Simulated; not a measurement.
Levels about the gap of amorphous In9Ga9Zn9O39Al2 (68 atoms in a cell of 851 Å³, 5.71 g/cm³; zone centre alone, so wide bands show as single levels with stretches between that a denser mesh fills), at the geometry that PBE relaxed, where it gives -0.9 GPa on a denser mesh. The participation number counts the atoms over which a state spreads; weights are charges in smoothed Voronoi cells. The levels come from a single point, so bond lengths are those of that geometry. Method of the levels: PBE, scalar-relativistic without spin-orbit coupling. Sampling: the zone centre alone; Fermi-Dirac width 0.02 eV; no spin polarisation. At PBE the levels at the filled edge of the gap are localised (band-tail or defect states), and the nearest spread-out levels lie 0.9 eV apart at the zone centre.

It comes from a melt-quench run on a machine-learned potential (CHGNet), relaxed afterwards by DFT. O atoms were pushed apart under 1.9 Å during the dynamics, to hinder bonds among them. The hot cell started wider than the set density and was brought back towards it in steps. It is the lowest in DFT energy of 2 quenches. It is a model cell: composition and starting density were chosen by hand, and all elements were melted together. No dispersion term was used. Its density started from a set value of 5.71 and ended at 5.71 g/cm³. The quench (nominally 260 K/ps over its main leg) was far faster than any real one, so the model tends to hold more defects than a real film. Values belong to this one cell and scatter from quench to quench. The volume was held where the preparation left it and the shape relaxed, at a PBE pressure of -0.9 GPa (tension). Stress components on the final sampling reach 1.0 GPa.

```csv
"E - E(highest filled), eV",filling,participation number,largest on,weight O,weight In,weight Zn,weight Ga
-0.52,filled,12.2,"O, 3 neighbours",0.89,0.01,0.08,0.02
-0.47,filled,16.4,"O, 3 neighbours",0.90,0.01,0.06,0.02
-0.41,filled,18.9,"O, 5 neighbours",0.85,0.01,0.11,0.02
-0.39,filled,14.4,"O, 3 neighbours",0.91,0.02,0.05,0.01
-0.29,filled,16.3,"O, 3 neighbours",0.87,0.01,0.09,0.02
-0.23,filled,11.3,"O, 4 neighbours",0.81,0.01,0.16,0.01
0.00,filled,5.1,"O, 3 neighbours",0.92,0.01,0.04,0.02
0.56,empty,59.1,"In, 6 neighbours",0.49,0.22,0.15,0.12
3.21,empty,34.2,"Zn, 4 neighbours",0.58,0.22,0.12,0.08
3.45,empty,28.5,"In, 5 neighbours",0.58,0.31,0.06,0.05
3.54,empty,23.3,"In, 6 neighbours",0.60,0.30,0.05,0.05
3.62,empty,29.6,"In, 6 neighbours",0.57,0.26,0.09,0.08
3.71,empty,38.2,"In, 5 neighbours",0.55,0.23,0.10,0.12
3.84,empty,43.3,"Ga, 4 neighbours",0.57,0.13,0.14,0.16
```

Most localised among these is the filled level at +0.00 eV, on a O atom, which has 3 neighbours (Ga 1.85 Å, Al 1.89 Å, Zn 1.90 Å).
